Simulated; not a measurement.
Input for (SiC)7/(GaN)7 zinc blende (110) superlattice on SiC +2.0% (GaN held in this type, which need not be the stable form):

Input:
```yaml
crystal:
  lattice:
    - [3.158995913, 0.0, 0.0]
    - [0.0, 4.467381744, 0.0]
    - [0.0, 0.0, 22.091093709]
  atoms:
    - { symbol: Si, position: [0.0, 0.0, 0.0] }
    - { symbol: C, position: [0.5, 0.25, 0.0] }
    - { symbol: Si, position: [0.5, 0.5, 0.069116] }
    - { symbol: C, position: [0.0, 0.75, 0.069116] }
    - { symbol: Si, position: [0.0, 0.0, 0.138232] }
    - { symbol: C, position: [0.5, 0.25, 0.138232] }
    - { symbol: Si, position: [0.5, 0.5, 0.207348] }
    - { symbol: C, position: [0.0, 0.75, 0.207348] }
    - { symbol: Si, position: [0.0, 0.0, 0.276464] }
    - { symbol: C, position: [0.5, 0.25, 0.276464] }
    - { symbol: Si, position: [0.5, 0.5, 0.34558] }
    - { symbol: C, position: [0.0, 0.75, 0.34558] }
    - { symbol: Si, position: [0.0, 0.0, 0.414696] }
    - { symbol: C, position: [0.5, 0.25, 0.414696] }
    - { symbol: Ga, position: [0.5, 0.5, 0.4861246] }
    - { symbol: N, position: [0.0, 0.75, 0.4861246] }
    - { symbol: Ga, position: [0.0, 0.0, 0.5598657] }
    - { symbol: N, position: [0.5, 0.25, 0.5598657] }
    - { symbol: Ga, position: [0.5, 0.5, 0.6336069] }
    - { symbol: N, position: [0.0, 0.75, 0.6336069] }
    - { symbol: Ga, position: [0.0, 0.0, 0.707348] }
    - { symbol: N, position: [0.5, 0.25, 0.707348] }
    - { symbol: Ga, position: [0.5, 0.5, 0.7810891] }
    - { symbol: N, position: [0.0, 0.75, 0.7810891] }
    - { symbol: Ga, position: [0.0, 0.0, 0.8548303] }
    - { symbol: N, position: [0.5, 0.25, 0.8548303] }
    - { symbol: Ga, position: [0.5, 0.5, 0.9285714] }
    - { symbol: N, position: [0.0, 0.75, 0.9285714] }
basis:
  ecutwfc: 420
  ecutrho_ratio: 4
  xc_grid: 2
kpoints:
  mp_grid: { grid: [8, 5, 1] }
hamiltonian:
  xc: pbe
  dispersion: none
  pseudopotentials: { kind: paw }
scf:
  n_extra_bands: 16
  occupations: { method: fermi_dirac, width: 0.01 }
output:
  forces: true
  stress: true
  eigenstates:
    kpoints:
      - [0, 0, 0]
      - [0, 0, 0.5]
      - [0.5, 0.5, 0]
      - [0.5, 0, 0]
      - [0, 0.5, 0]
    e_range: [-4.0, 6.0]
    localisation: true
relax:
  f_tol: 0.02
  max_steps: 60
  cell: { fix: [a, b, angles], stress_tol: 0.08 }
```

The numbers are results of PBE (plane waves to 420 eV, PAW), not measurements. No spin–orbit coupling. Its k-point mesh 8×5×1, Fermi–Dirac width 0.01 eV.

### Question
What does the end of the output print (band table and long remarks left out, numbers rounded to eight decimals)?

### Answer
```
SCF converged after 4 iterations
Free energy (F): -35385.420856 eV
Harris-Foulkes:  -35385.420856 eV  (|F-HF|=3.86e-10)
Internal energy: -35385.420856 eV  (E = F + TS)
E sigma→0 (E₀):  -35385.420856 eV
Fermi energy:    10.399893 eV
--- Per-component energies (eV) ---
  E_band       = 88.741604
  E_kinetic    = 2663.550730
  E_local      = -39407.377287  (includes V_loc(G=0)·N_el)
  E_nonlocal   = 3676.883526
  E_hartree    = 18986.951778
  E_xc         = -1634.869590
  E_vxc        = -1697.650507  (∫ρ·V_xc dr)
  E_paw        = -19123.192651  (= ΣΔE_a)
  E_vpaw       = -3120.568558  (= ΣTr[D̂ρ^β])
  E_aug_tail   = 0.000436  (compensation charges beyond the density's cutoff)
  E_ewald      = -547.367797
  E_smearing   = 0.000000  (= −TS)
  E_closure    = 0.000000  (closes the sum)
  Σ components = -35385.420856   (vs F -35385.420856, Δ=0.00e0)
--- Forces (eV/Å), atoms counted from 1 ---
  atom   1  Si     0.00000000    -0.00075044     0.00022760
  atom   2  C      0.00000000     0.00247745    -0.00093387
  atom   3  Si    0.00000000    -0.00091291    -0.00077735
  atom   4  C     0.00000000     0.00144796     0.00003594
  atom   5  Si     0.00000000    -0.00131608    -0.00058620
  atom   6  C     0.00000000     0.00053031    -0.00034634
  atom   7  Si     0.00000000     0.00154873     0.00000000
  atom   8  C      0.00000000    -0.00074183    0.00000000
  atom   9  Si     0.00000000    -0.00131608     0.00058620
  atom  10  C     0.00000000     0.00053031     0.00034634
  atom  11  Si    0.00000000    -0.00091291     0.00077735
  atom  12  C     0.00000000     0.00144796    -0.00003594
  atom  13  Si     0.00000000    -0.00075044    -0.00022760
  atom  14  C      0.00000000     0.00247745     0.00093387
  atom  15  Ga     0.00000000    -0.00153226    -0.00254632
  atom  16  N     0.00000000    -0.00053613     0.00079812
  atom  17  Ga     0.00000000     0.00049840     0.00167152
  atom  18  N     0.00000000    -0.00040165    -0.00008235
  atom  19  Ga    0.00000000     0.00010592    -0.00064424
  atom  20  N      0.00000000     0.00061882    -0.00036199
  atom  21  Ga     0.00000000    -0.00153740    0.00000000
  atom  22  N      0.00000000     0.00026032     0.00000000
  atom  23  Ga    0.00000000     0.00010592     0.00064424
  atom  24  N      0.00000000     0.00061882     0.00036199
  atom  25  Ga     0.00000000     0.00049840    -0.00167152
  atom  26  N     0.00000000    -0.00040165     0.00008235
  atom  27  Ga     0.00000000    -0.00153226     0.00254632
  atom  28  N     0.00000000    -0.00053613    -0.00079812
  max |Σ_I F_I| component: 1.14e-5 eV/Å
--- Stress (GPa, compression-positive) ---
       -1.576844      0.000000       0.000000
       0.000000      -1.127347      0.000000
        0.000000      0.000000       0.004354
  P = ⅓ Tr σ = -0.8999 GPa (-8.999 kbar)
--- Relaxed structure (6 steps of the walk, 6 accepted, 1 SCFs on fresh bases) ---
  F+E_penalty+E_count = -35385.42085560 eV   max|allowed force component| = 2.546e-3 eV/Å   (the final SCF, on the basis selected at the relaxed cell)
  cell:  # Å, volume = 311.9556 Å³
    - [3.15899591, 0.0, 0.0]
    - [0.0, 4.46738174, 0.0]
    - [0.0, 0.0, 22.10500404]
  atoms:
    - { symbol: Si, position: [0.0, -0.00978320, -0.00117724] }
    - { symbol: C, position: [0.5, 0.22453142, 0.00024226] }
    - { symbol: Si, position: [0.5, 0.48046120, 0.06829532] }
    - { symbol: C, position: [0.0, 0.72797649, 0.06716883] }
    - { symbol: Si, position: [0.0, -0.01898655, 0.13749845] }
    - { symbol: C, position: [0.5, 0.22900626, 0.13790297] }
    - { symbol: Si, position: [0.5, 0.48016210, 0.20734800] }
    - { symbol: C, position: [0.0, 0.72848797, 0.20734800] }
    - { symbol: Si, position: [0.0, -0.01898655, 0.27719755] }
    - { symbol: C, position: [0.5, 0.22900626, 0.27679303] }
    - { symbol: Si, position: [0.5, 0.48046120, 0.34640068] }
    - { symbol: C, position: [0.0, 0.72797649, 0.34752717] }
    - { symbol: Si, position: [0.0, -0.00978320, 0.41587324] }
    - { symbol: C, position: [0.5, 0.22453142, 0.41445374] }
    - { symbol: Ga, position: [0.5, 0.50350091, 0.48548214] }
    - { symbol: N, position: [0.0, 0.77473620, 0.48506083] }
    - { symbol: Ga, position: [0.0, 0.01922174, 0.56003940] }
    - { symbol: N, position: [0.5, 0.27416771, 0.56109097] }
    - { symbol: Ga, position: [0.5, 0.51963818, 0.63399909] }
    - { symbol: N, position: [0.0, 0.77413949, 0.63360101] }
    - { symbol: Ga, position: [0.0, 0.01999911, 0.707348] }
    - { symbol: N, position: [0.5, 0.27413113, 0.707348] }
    - { symbol: Ga, position: [0.5, 0.51963818, 0.78069691] }
    - { symbol: N, position: [0.0, 0.77413949, 0.78109499] }
    - { symbol: Ga, position: [0.0, 0.01922174, 0.85465660] }
    - { symbol: N, position: [0.5, 0.27416771, 0.85360503] }
    - { symbol: Ga, position: [0.5, 0.50350091, 0.92921386] }
    - { symbol: N, position: [0.0, 0.77473620, 0.92963517] }
```

Cost: roughly 4 core-minutes.
